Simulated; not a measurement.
**A computed series for SrTiO3: response to strain**

The parent structure is SrTiO3 in the cubic perovskite structure (space group Pm-3m, No. 221; a = 3.936 Å). Axes: x, y, z lie along the cube axes.

Strains are applied to the cell and any free atomic positions relax.

Calculations: PBE/PAW, scalar-relativistic without spin-orbit coupling.

| variant | band gap | smallest direct gap | volume per atom |
|---|---|---|---|
| base | 1.84 eV | 2.20 eV | 12.20 Å³ |
| uniaxial strain ε_zz = +0.60 % | 1.82 eV | 2.19 eV | 12.27 Å³ |
| uniaxial strain ε_zz = +1.20 % | 1.80 eV | 2.17 eV | 12.35 Å³ |
| uniaxial strain ε_zz = +1.80 % | (withheld) | 2.16 eV | 12.42 Å³ |
| uniaxial strain ε_zz = +2.40 % | 1.75 eV | 2.15 eV | 12.49 Å³ |
| uniaxial strain ε_zz = +3.00 % | (withheld) | 2.14 eV | 12.57 Å³ |

Q: Complete the table.

A: 
- uniaxial strain ε_zz = +1.80 %, band gap: 1.77 eV
- uniaxial strain ε_zz = +3.00 %, band gap: 1.73 eV

Stability against distortions was not tested. The final runs are not spin-polarised. Many cubic perovskites are stable only at high temperature; tilts and polar distortions were not tested.
